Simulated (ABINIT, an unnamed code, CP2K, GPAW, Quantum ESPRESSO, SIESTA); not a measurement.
**One structure in several programs: CsH (Pm-3m, 2 atoms in the cell)**

Relaxation of cell and atoms.

```yaml
crystal:
  lattice:
    - [3.81459, 0.00000, 0.00000]
    - [0.00000, 3.81459, 0.00000]
    - [0.00000, 0.00000, 3.81459]
  atoms:
    - { symbol: Cs, position: [0.00000, 0.00000, 0.00000] }
    - { symbol: H, position: [0.50000, 0.50000, 0.50000] }
```

Shared settings, as the unnamed code writes them: kpoints.mp_grid.grid = 7 7 7; scf.occupations.method = fixed. Potentials and cutoffs stand in the table.

```
code                                                                                                                                 model  final volume (Å³/atom)  gap on the mesh (eV)       cutoff
----------------  ------------------------------------------------------------------------------------------------------------------------  ----------------------  --------------------  -----------
unnamed                                                                                        LDA (PW92), default PAW files made with PBE                   24.11                 2.809       420 eV
ABINIT                                                                                                  LDA (PW92), PAW (JTH v2.0 LDA PAW)                   24.39                 2.823       816 eV
CP2K                                                  LDA (Pade form), GPW, DZVP-MOLOPT-SR-GTH basis, GTH-PADE potentials (GTH_POTENTIALS)                   22.35                 2.265  grid 500 Ry
SIESTA            LDA PW92, numerical atomic orbitals TZP, PseudoDojo LDA standard norm-conserving potentials (rewritten from UPF to PSML)                   24.88                 3.265  grid 350 Ry
Quantum ESPRESSO                                                                       LDA (PZ), GBRV 1.5 ultrasoft (LDA) pseudopotentials                   23.88                 2.792        40 Ry
GPAW                                                                         LDA (Perdew-Wang 92), GPAW PAW datasets LDA (gpaw-data 1.0.1)                   24.39                 2.825       850 eV
```

Gaps are read on the mesh.

The spread over the programs that give each value: final volume within 2.53 Å³/atom; gap on the mesh within 1.000 eV.

CP2K and SIESTA use small atom-centred bases, whose incompleteness enters pressures, forces and empty levels differently from a plane-wave cutoff. The same LDA comes in different parametrisations, which differ slightly. The programs treat the finite-basis stress differently while the cell relaxes: the unnamed code adds an estimate of it, ABINIT smooths its cutoff (ecutsm).

The starting cell comes from a database of computed structures (which also holds hypothetical and non-ambient phases and stackings), without a prior relaxation at this level. Its lattice was rescaled by a random factor within 2.5 % of one.

Keys are those of the unnamed code.
